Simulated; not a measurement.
Step 1 of the relaxation of Te on the As site in zinc-blende BAs, charge +1: positions (Å) and forces (eV/Å). Method: PBE, PAW (plane waves to 420 eV). 2×2×2 shifted k-points, no spin polarisation. The relaxation began from the geometry relaxed at the charge before, with small random moves; Te sits close to the As site there, bonded to all four B neighbours. Other starts of this defect can end lower.

```
64
Lattice="9.6190 0.0000 0.0000 0.0000 0.0000 -9.6190 0.0000 9.6190 0.0000" Properties=species:S:1:pos:R:3:forces:R:3 pbc="T T T"
B     -0.0065     0.0241    -0.0124    0.2577   -0.1829    0.3792
B     -0.0548     2.3261    -2.5026   -0.2833    0.3590    0.3970
B      2.4849     2.3439     0.1015    0.2627   -0.2162   -0.0129
B      2.4156     0.0397    -2.3963    0.0803   -0.7398    0.2302
Te     1.2131     3.6244    -1.1543   -0.4044   -0.1274   -0.5231
As     1.2156     1.1723    -3.5845    0.1673    0.3664   -1.0280
As     3.6439     1.2056    -1.2200   -0.2146   -0.2891    0.7757
As     3.6156     3.6285    -3.6368    0.3888   -0.3881    0.3616
B     -0.1186     4.9038     0.0932    0.4316    0.0271    0.2068
B      0.0190     7.2331    -2.4252   -0.3764    0.0201    0.6814
B      2.4151     7.2193     0.0202    0.0674   -0.0174   -0.3255
B      2.5057     4.8964    -2.4501   -0.3975    0.1980   -0.3375
As     1.2092     8.4174    -1.1866    0.1903    0.2827   -0.2055
As     1.1725     6.0536    -3.6221    0.8078   -0.3002    0.0153
As     3.6709     6.0239    -1.1838   -0.4528    0.4461    0.0510
As     3.6214     8.4209    -3.5992   -0.1237    0.1329    0.1492
B     -0.0006    -0.0010    -4.8003    0.1121   -0.0874    0.0351
B      0.0333     2.4320    -7.1958   -0.4200   -0.2192    0.0674
B      2.4261     2.4206    -4.8300   -0.3748   -0.2217    0.4462
B      2.4156     0.0019    -7.1923    0.1425   -0.2370    0.1626
As     1.2075     3.6170    -6.0005    0.2131    0.0900   -0.0437
As     1.2301     1.1926    -8.3526   -0.5086   -0.0392   -0.5975
As     3.6219     1.2039    -6.0009    0.0277    0.0552   -0.0563
As     3.6159     3.6410    -8.3885    0.4434   -0.3787    0.2412
B      0.0139     4.8304    -4.8307   -0.0370   -0.1093    0.2805
B     -0.0019     7.2305    -7.1937    0.1147    0.0704   -0.0249
B      2.4233     7.2287    -4.8065   -0.1301   -0.0490    0.0409
B      2.4104     4.8138    -7.1980   -0.2493    0.2333   -0.0915
As     1.2126     8.4197    -5.9937   -0.0395    0.0844   -0.0864
As     1.1977     6.0490    -8.4094    0.1031   -0.1313    0.5487
As     3.6198     6.0160    -6.0037   -0.0438    0.1109   -0.0404
As     3.6160     8.4182    -8.4052   -0.0208    0.1206    0.0417
B      4.8290    -0.0020     0.0145   -0.1303    0.0272   -0.0901
B      4.8079     2.4055    -2.3593    0.2898    0.4361   -0.8629
B      7.1998     2.4258    -0.0084    0.3485   -0.1844    0.3118
B      7.2129     0.0024    -2.3947   -0.1475   -0.2868   -0.1862
As     6.0224     3.6154    -1.1935   -0.0963    0.1168   -0.0117
As     6.0211     1.2031    -3.6002   -0.2014    0.1298    0.1862
As     8.3898     1.1816    -1.2205    0.1584    0.4738    0.3867
As     8.4116     3.6445    -3.6385    0.0993   -0.4346    0.1165
B      4.8160     4.8137     0.0172    0.3026   -0.0354   -0.0211
B      4.8290     7.2275    -2.3930    0.1097    0.0303   -0.0492
B      7.2160     7.2229     0.0164   -0.1956    0.3173    0.2288
B      7.2546     4.8146    -2.3807   -0.4859    0.1158   -0.0809
As     6.0221     8.4199    -1.1848   -0.0061    0.0684   -0.0835
As     6.0222     6.0145    -3.5955    0.1308    0.0321    0.0580
As     8.3870     6.0573    -1.1625    0.3194   -0.0216   -0.8404
As     8.4181     8.4201    -3.5993   -0.0751    0.0948   -0.0299
B      4.8107     0.0067    -4.7937    0.1594   -0.0452   -0.0589
B      4.8241     2.4096    -7.1967   -0.0325    0.1081   -0.0699
B      7.2150     2.4003    -4.8080   -0.0006    0.1784    0.0489
B      7.2219     0.0115    -7.2064   -0.0252   -0.0700    0.0450
As     6.0211     3.6134    -5.9934   -0.0868   -0.0914   -0.1206
As     6.0205     1.2068    -8.4066   -0.0178    0.1277   -0.0425
As     8.4216     1.2003    -5.9985    0.1875    0.2251   -0.1227
As     8.3884     3.6331    -8.3534    0.0979   -0.6273   -0.4994
B      4.8253     4.8209    -4.8093    0.0587    0.0285    0.0358
B      4.8136     7.2214    -7.2064    0.1137    0.0277    0.0818
B      7.2194     7.2208    -4.7953   -0.0164   -0.0200   -0.0123
B      7.2146     4.8157    -7.1922   -0.2070    0.2675    0.2875
As     6.0209     8.4273    -5.9974   -0.0682   -0.0365   -0.0827
As     6.0226     6.0227    -8.4036   -0.1162   -0.0694    0.1036
As     8.4248     6.0227    -5.9936   -0.1752    0.1347   -0.2574
As     8.4232     8.4286    -8.4004   -0.0254    0.1192   -0.1069
```

The cell's energy here lies 0.30 eV above the relaxed end, reached after 4 steps.
